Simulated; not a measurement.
**Effect of isotropic strain −2.25 % on Ga2O3**

The parent structure is Ga2O3 in the corundum structure (space group R-3c, No. 167; a = 5.0577 Å, c = 13.6230 Å (hexagonal axes)).

The change: every lattice vector is shortened by 2.25 %, atoms relaxed at fixed cell.

Calculations: PBE, no spin-orbit coupling. Γ-centred 8×8×8 mesh, Fermi–Dirac width 0.05 eV.

```json
[
 {"quantity": "volume per atom", "base": "10.06 Å³", "changed": "9.40 Å³", "shift": "-0.66 Å³"},
 {"quantity": "space group", "base": "R-3c (No. 167)", "changed": "R-3c (No. 167)", "shift": "–"},
 {"quantity": "shortest interatomic distance", "base": "1.952 Å", "changed": "1.908 Å", "shift": "-0.044 Å"},
 {"quantity": "energy relative to the base (free energy F)", "base": "0 meV/atom", "changed": "+31 meV/atom", "shift": "+31 meV/atom"},
 {"quantity": "band gap", "base": "2.40 eV", "changed": "3.13 eV", "shift": "+0.73 eV"},
 {"quantity": "gap character", "base": "indirect, Γ–S₀ (50 % along) → Γ", "changed": "indirect, Γ–S₀ (50 % along) → Γ", "shift": "–"},
 {"quantity": "smallest direct gap", "base": "2.63 eV", "changed": "3.39 eV", "shift": "+0.76 eV"},
 {"quantity": "mean gap deformation potential ΔEg/Δln V", "base": "–", "changed": "-10.6 eV", "shift": "–"},
 {"quantity": "width of the top valence band", "base": "0.43 eV", "changed": "0.46 eV", "shift": "+0.022 eV"},
 {"quantity": "electron mass", "base": "0.21 mₑ (at Γ)", "changed": "0.24 mₑ (at Γ)", "shift": "–"}
]
```

Final structure:

```
Ga2O3
1.0
    2.47195     1.42718     4.43883
   -2.47195     1.42718     4.43883
    0.00000    -2.85436     4.43883
Ga O
4 6
Direct
  0.64416   0.64416   0.64416
  0.14416   0.14416   0.14416
  0.35584   0.35584   0.35584
  0.85584   0.85584   0.85584
  0.75000   0.44687   0.05313
  0.05313   0.75000   0.44687
  0.25000   0.55313   0.94687
  0.55313   0.94687   0.25000
  0.94687   0.25000   0.55313
  0.44687   0.05313   0.75000
```

Effective masses come from finite differences of ±0.01 Å⁻¹. Gaps are read on the SCF mesh and a high-symmetry path. No phonon test of stability was made.
